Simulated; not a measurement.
# Input and output of a self-consistent single point for CuInS₂ (P1, 8 atoms in the cell) (unnamed code)

Method of the run: PBE (plane waves, PAW; the unnamed code).

Input:

Unnamed-code input:
```yaml
# CuInS2
crystal:
  lattice:
    - [-2.760000, 2.760000, 5.565000]
    - [2.760000, -2.760000, 5.565000]
    - [2.760000, 2.760000, -5.565000]
  atoms:
    - { symbol: In, position: [0.501766, 0.499433, -0.009771] }
    - { symbol: In, position: [0.242861, 0.749753, 0.501470] }
    - { symbol: Cu, position: [-0.010594, -0.003643, -0.002687] }
    - { symbol: Cu, position: [0.758370, 0.247294, 0.506136] }
    - { symbol: S, position: [0.881233, 0.896454, 0.527853] }
    - { symbol: S, position: [0.104350, 0.621516, 0.971906] }
    - { symbol: S, position: [0.382111, 0.359296, 0.485008] }
    - { symbol: S, position: [0.639903, 0.129896, 0.020085] }
kpoints:
  mp_grid:
    grid: [3, 3, 3]
hamiltonian:
  xc: pbe
  pseudopotentials:
    kind: paw
scf:
  occupations:
    method: fermi_dirac
    width: 0.02
output:
  forces: true
  eigenvalues: true
  stress: true
```

Output, abridged:

```
WARN basis.ecutwfc = 420 eV, the default
WARN dft: RAYON_NUM_THREADS=1 ignored (pool sized by the plan → 1); use --threads N
Pseudopotentials: kind: paw
Pseudopotential: In, paw, valence charge 13
Pseudopotential: Cu, paw, valence charge 19
Pseudopotential: S, paw, valence charge 6
Crystal: 8 atoms, lattice volume = 169.568 Å³
Basis set: ecut = 420 eV, 3339 PW (Γ), exchange–correlation on 96×96×96 points (8 copies of the dense FFT grid, shifted against one another)
Bands: 53, of which v1, the nominal top of the filled ones, is band 44 counted from 1 (43 counted from 0)
Symmetry: 1 space group operations
Space group: P1 (ITA 1), of the structure as read, at distance tolerance 5.5e-5 Å
k-points: 14 of 27 (time reversal used)
Initial density: superposition of atomic densities (neutral atoms: chi_scale 0, normalization atom), corrected by the library's trained network
Initial wavefunctions: pseudopotential atomic-orbital guess
Eigensolver: davidson
Functional: x = pbe(κ = 0.804, μ = 0.2195149727645171), c = pbe(β = 0.06672455060314922)
SCF iter   1: F=—  HF=-28058.018420 eV  |F-HF|=—  |Δ(HF+E_count)|=         —  Δρ=1.09e-3  dr2=1.38e-3  ethr=1.77e-3  ⟨swp⟩=7.1  Hψ=2938  notcnv=0
all-band conjugate gradients solve this SCF's bands
preconditioner: auto → Resta (q_TF=auto, 2.446 Å⁻¹)
SCF iter   2: F=—  HF=-28058.019620 eV  |F-HF|=—  |Δ(HF+E_count)|=   1.20e-3  Δρ=1.08e-3  dr2=1.11e-3  ethr=1.57e-6  ⟨swp⟩=2.8  Hψ=1575  notcnv=0  defer=52
SCF iter   3: F=—  HF=-28058.019483 eV  |F-HF|=—  |Δ(HF+E_count)|=   1.38e-4  Δρ=3.87e-4  dr2=1.86e-4  ethr=1.26e-6  ⟨swp⟩=2.0  Hψ=1259  notcnv=0  defer=52
SCF iter   4: F=—  HF=-28058.019613 eV  |F-HF|=—  |Δ(HF+E_count)|=   1.30e-4  Δρ=9.84e-5  dr2=1.25e-5  ethr=2.11e-7  ⟨swp⟩=2.0  Hψ=957  notcnv=0  defer=52
SCF iter   5: F=—  HF=-28058.019536 eV  |F-HF|=—  |Δ(HF+E_count)|=   7.65e-5  Δρ=3.74e-5  dr2=2.21e-6  ethr=1.42e-8  ⟨swp⟩=2.0  Hψ=1052  notcnv=0  defer=52
SCF iter   6: F=—  HF=-28058.019539 eV  |F-HF|=—  |Δ(HF+E_count)|=   2.35e-6  Δρ=5.81e-5  dr2=3.85e-6  ethr=2.51e-9  ⟨swp⟩=2.0  Hψ=1290  notcnv=0  defer=52  recentre
SCF iter   7: F=—  HF=-28058.019538 eV  |F-HF|=—  |Δ(HF+E_count)|=   6.66e-7  Δρ=1.30e-5  dr2=2.55e-7  ethr=2.51e-9  ⟨swp⟩=2.0  Hψ=1302  notcnv=0  defer=52
SCF iter   8: F=-28058.019538 eV  HF=-28058.019538 eV  |F-HF|=1.31e-8  |Δ(HF+E_count)|=   1.34e-7  Δρ=4.86e-6  dr2=3.60e-8  ethr=1.14e-10  ⟨swp⟩=9.4  Hψ=2836  notcnv=0
SCF 1 converged in 8 iterations: F = -28058.019538 eV  dr2 = 3.60e-8
SCF converged after 8 iterations
Free energy (F): -28058.019538 eV
Harris-Foulkes:  -28058.019538 eV  (|F-HF|=1.31e-8)
Internal energy: -28058.019319 eV  (E = F + TS)
E sigma→0 (E₀):  -28058.019428 eV
Entropy (-TS):   -0.000219 eV (-0.027 meV/atom)
Fermi energy:    8.147299 eV
--- Per-component energies (eV) ---
  E_band       = -1096.826772
  E_kinetic    = 1517.367701
  E_local      = -14745.657263  (includes V_loc(G=0)·N_el)
  E_nonlocal   = 1647.985415
  E_hartree    = 6411.820021
  E_xc         = -995.614607
  E_vxc        = -776.392719  (∫ρ·V_xc dr)
  E_paw        = -14055.870797  (= ΣΔE_a)
  E_vpaw       = -1563.746332  (= ΣTr[D̂ρ^β])
  E_aug_tail   = 0.000592  (compensation charges beyond the density's cutoff)
  E_ewald      = -7838.050381
  E_smearing   = -0.000219  (= −TS)
  E_closure    = 0.000000  (closes the sum)
  Σ components = -28058.019538   (vs F -28058.019538, Δ=0.00e0)
--- Forces (eV/Å), atoms counted from 1 ---
  atom   1  In     0.46625267     0.21815106    -0.40881724
  atom   2  In    -0.40032803     0.05135219     0.79216140
  atom   3  Cu     0.03513218     0.09048392     0.07149056
  atom   4  Cu    -0.01997497    -0.07458293     0.03865565
  atom   5  S      0.75936262    -0.41703541    -0.33448337
  atom   6  S      0.30298760    -0.13549532    -0.14088027
  atom   7  S     -1.00688813    -0.30009410     0.05772795
  atom   8  S     -0.13654315     0.56722587    -0.07584006
  max |Σ_I F_I| component: 1.46e-5 eV/Å
--- Stress (GPa, compression-positive) ---
        3.008186      -0.537562      -0.364585
       -0.537562       2.990740      -0.108461
       -0.364585      -0.108461       2.689302
  P = ⅓ Tr σ = 2.8961 GPa (28.961 kbar)
  The stress holds the Pulay correction. Without it, at fixed plane waves, as pw.x and ABINIT print it: P = 2.8492 GPa
--- Band table (eV; the first three rows and the last of 14) ---
  k-point 0: bands = ["-103.4406", "-103.3820", "-60.8565", "-60.8345", "-60.8317", "-60.7995", "-60.7865", "-60.7636", "-7.3545", "-7.3106", "-7.2124", "-6.9432", "-6.9199", "-6.9010", "-6.8222", "-6.8200", "-6.7898", "-6.7738", "-6.1891", [...]
  k-point 1: bands = ["-103.4406", "-103.3820", "-60.8565", "-60.8345", "-60.8317", "-60.7995", "-60.7865", "-60.7636", "-7.3621", "-7.3262", "-7.1956", "-7.0459", "-6.9394", "-6.9143", "-6.8078", "-6.8045", "-6.7882", "-6.7812", "-5.5243", [...]
  k-point 2: bands = ["-103.4406", "-103.3820", "-60.8565", "-60.8345", "-60.8317", "-60.7995", "-60.7865", "-60.7636", "-7.3838", "-7.2862", "-7.2149", "-7.0252", "-6.9238", "-6.8947", "-6.8271", "-6.8154", "-6.7851", "-6.7707", "-5.7331", [...]
  k-point 13: bands = ["-103.4406", "-103.3820", "-60.8565", "-60.8345", "-60.8317", "-60.7995", "-60.7865", "-60.7636", "-7.3898", "-7.2901", "-7.1538", "-7.1171", "-6.9133", "-6.8841", "-6.8262", "-6.8242", "-6.7760", "-6.7721", "-5.2964", [...]
```

The run converged in 8 iterations.

The starting cell has typed, rounded lattice constants, without a prior relaxation at this level. Its atoms were displaced at random from the sites of space group no. 122. Spin polarisation is off. Forces in this geometry exceed 1 eV/Å. The unnamed code's pressure includes its estimate of the finite-basis (Pulay) stress.
